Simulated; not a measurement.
```
CELL_PARAMETERS angstrom
     -3.41743     0.16771    -4.38661
      3.41744     0.16761    -4.38662
      3.41752    -5.62629     0.19848
ATOMIC_POSITIONS crystal
  Sc 0.95795 0.63710 0.32084
  Sc 0.43338 0.09870 0.33466
  B  0.83043 0.63038 0.87553
  B  0.50590 0.95491 0.87552
  Al 0.81683 0.20261 0.13780
  Al 0.34042 0.67903 0.13780
  Sc 0.92242 0.21535 0.70708
  B  0.34918 0.59809 0.75109
  N  0.69861 0.37023 0.32837
  N  0.15810 0.91318 0.24491
  N  0.65742 0.46788 0.82039
  N  0.28826 0.83704 0.82039
  N  0.09397 0.47961 0.10645
  N  0.58607 0.98751 0.10645
  N  0.15293 0.47437 0.67858
  N  0.68815 0.93400 0.75415
```

Levels used, each named beside its values: PBE (plane waves to 420 eV, PAW); HSE06 (plane waves to 420 eV, PAW). Geometries and values that name no level are of the first. Spin–orbit coupling is left out; PBE gaps are too small against experiment. Its k-point mesh 5×5×4, Fermi–Dirac width 0.01 eV. HSE06 ran on meshes of its own (3×3×3); its edges and gaps are taken over the mesh and over extra points off it, mostly where PBE has its edges.

### Question
Give the composition and order of this alloy cell, and its volume, bond lengths and gap.

### Answer
A 16-atom cell of (Al,Sc,B)N started in the wurtzite structure, site fractions Al 0.250, Sc 0.375, B 0.375, short-range order -0.14 in the first shell of the mixed sites (0 is random, a negative value favours unlike neighbours), space group Cm at the end. The relaxation left the fourfold wurtzite coordination: each B ends with three N neighbours and each Sc with five, while Al keeps four.
- volume per atom = 10.53 Å³
- N–Sc bonds = 2.190 Å on average, from 2.009 to 2.366 (15)
- B–N bonds = 1.495 Å on average, from 1.434 to 1.520 (9)
- Al–N bonds = 1.929 Å on average, from 1.897 to 1.953 (8)
- PBE gap over the mesh and a search of the zone = 1.88 eV
- HSE06 gap (3×3×3 mesh) = 3.16 eV
